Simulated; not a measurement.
A periodic model of liquid or glassy (it is in mid-quench) C₅₄N₆H₈: The frame is taken from the quench, at a set temperature of 2610 K (mean kinetic temperature of the ramp that ends there 3205 K), run with the CHGNet potential and a short-range wall. N atoms were pushed apart under 1.9 Å during the dynamics, to hinder bonds among them. The volume is set by the preparation, not predicted. It is a model cell: composition and starting density were chosen by hand, and all elements were melted together. Levels lie close to the Fermi energy in this frame, and no moments were tried. The stretch lasted under a few ps.

```xyz
68
Lattice="8.8079 0.0000 0.0000 0.0000 8.8079 0.0000 0.0000 0.0000 8.8079" Properties=species:S:1:pos:R:3 pbc="T T T"
C      4.6860     7.9042     7.8482
C      3.2390     6.3556     0.4717
C      0.3457     5.9547     5.3339
C      4.7864     6.2301     7.5364
C      6.4858     5.3007     8.6464
C      1.0033     4.2687     7.1067
C      4.4320     2.9675     0.1306
C      1.2091     4.9632     5.9204
C      3.1645     8.7289     4.8752
C      3.6608     5.5548     7.2530
C      8.7107     7.6565     4.1741
C      8.2737     6.3899     1.5820
C      1.0024     1.6572     4.2984
C      1.2728     2.9434     7.4491
C      3.0470     5.0281     3.0262
C      4.2571     8.2507     1.7893
C      7.3207     1.5893     6.5545
C      0.3214     8.2829     2.9756
C      8.3200     6.8923     6.6294
C      1.2943     0.6472     3.4426
C      1.2926     5.3269     8.2717
C      3.5054     0.3099     2.5385
C      2.5512     5.9295     8.3389
C      6.7396     8.0394     6.9441
C      0.2075     7.6411     1.8235
C      6.0021     1.4221     7.5991
C      7.4899     5.8757     2.4482
C      7.7197     4.7254     0.2633
C      6.1471     5.6277     7.3089
C      3.2481     5.1369     1.5113
C      5.4774     2.6614     7.7418
C      3.4487     4.9977     5.9965
C      5.3771     6.5695     3.1415
C      3.3391     2.3752     0.4295
C      8.0283     8.0064     5.5210
C      1.5031     1.0471     8.8009
C      6.5758     5.7030     3.4381
C      2.0803     2.3208     8.5657
C      2.5666     4.2358     3.8950
C      2.4134     4.8025     5.1697
C      5.6637     8.0424     2.4494
C      4.3833     5.6671     3.6880
C      7.3046     0.2997     6.0619
C      8.3025     2.6450     6.0671
C      2.8574     0.5673     3.6074
C      0.9794     2.1771     6.3951
C      5.8765     0.0646     7.6045
C      1.6997     1.2324     5.4469
C      4.6271     4.9893     4.9935
C      5.5652     4.1404     5.5068
C      6.9558     4.1680     4.5903
C      7.0761     6.7511     7.0623
C      1.1025     8.4858     0.7228
C      4.0681     7.6075     0.4290
N      5.3061     3.2216     6.5277
N      0.0037     5.4762     0.4672
N      7.8671     3.2789     4.8224
N      2.2755     0.0713     5.7900
N      0.7466     6.7342     4.2719
N      4.3325     4.1823     0.5999
H      1.4239     0.6102     7.9508
H      0.0112     1.8888     4.5056
H      0.1886     7.5350     7.2284
H      5.6097     8.7016     3.2140
H      3.2541     1.9440     1.3503
H      6.5998     8.1389     1.6957
H      3.6932     8.2095     7.1817
H      2.4859     3.1199     3.7392
```

Computed with PBE, scalar-relativistic without spin-orbit coupling (plane waves to 420 eV, PAW). Sampling: one k-point at (1/4, 1/4, 1/4); Fermi-Dirac width 0.1 eV; no spin polarisation. One k-point is coarse where levels lie close to the Fermi energy, as here: forces can move by some tenths of an eV/Å on a denser mesh.

Question: What static pressure (without the ions' kinetic part) does the frame have on this sampling and cutoff?

Answer: 2.79 GPa

Question: Which atoms bear the largest forces, and how large is the r.m.s. force component?

Answer: C2 (14.15 eV/Å along [0.39, 0.36, 0.85]), C23 (13.01 eV/Å along [-0.40, -0.42, -0.81]), C19 (10.63 eV/Å along [0.69, -0.02, -0.73]), C15 (9.76 eV/Å along [0.62, 0.53, -0.57]), C36 (9.59 eV/Å along [-0.27, -0.43, 0.86]), C7 (8.93 eV/Å along [0.68, 0.67, -0.29]), C34 (8.76 eV/Å along [-0.93, -0.32, -0.17]), C48 (8.08 eV/Å along [-0.59, 0.41, 0.69]). The r.m.s. component is 3.11 eV/Å.
